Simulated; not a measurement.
## YN under a change: uniaxial strain ε_zz = −0.50 %

Start from YN in the rock salt structure (space group Fm-3m, No. 225; a = 4.906 Å). Axes: x, y, z lie along the cube axes.

One thing is altered: uniaxial strain ε_zz = −0.50 %, all other strain components held at zero, atoms relaxed at fixed cell.

Level of theory: PBE, PAW, 420 eV (no spin-orbit coupling). Settings: 12×12×12 k-points, 0.05 eV Fermi–Dirac smearing.

- Volume per atom = 14.68 Å³ (base 14.76 Å³)
- Space group = I4/mmm (No. 139) (base Fm-3m (No. 225))
- Energy relative to the base (free energy F) = +0.4 meV/atom
- Pressure (mean of the normal stresses, compression positive) = 0.82 GPa (base 0.00 GPa)
- Band gap = 0.18 eV (base 0.21 eV)
- Gap character = indirect, Γ → M
- Smallest direct gap = 0.58 eV (base 0.61 eV)
- Electron mass = 1.3 mₑ along k, 0.11 mₑ across (at X) (base 1.3 mₑ along k, 0.11 mₑ across (at X))
- Valence-band top at Γ (three highest levels, from the VBM) = 0.00, -0.02, -0.02 eV (base 0.00, 0.00, 0.00 eV)
- Valley order (the lowest conduction-band minima on the path, energy above the VBM, named in the base's zone) = X along [001] 0.18 eV; X along [100] 0.19 eV (base X along ⟨100⟩ 0.21 eV)
- Stress (xx, yy, zz, yz, xz, xy; compression positive) = (0.41, 0.41, 1.62, 0.00, 0.00, 0.00) GPa

Masses are band curvatures over ±0.01 Å⁻¹ around the edge. Along k means along the line from Γ to the band edge. Stability against distortions was not tested. A zero or small gap of YN can be the functional's error rather than a property of the material. Labels are those of the standard path for the cell's own space group.
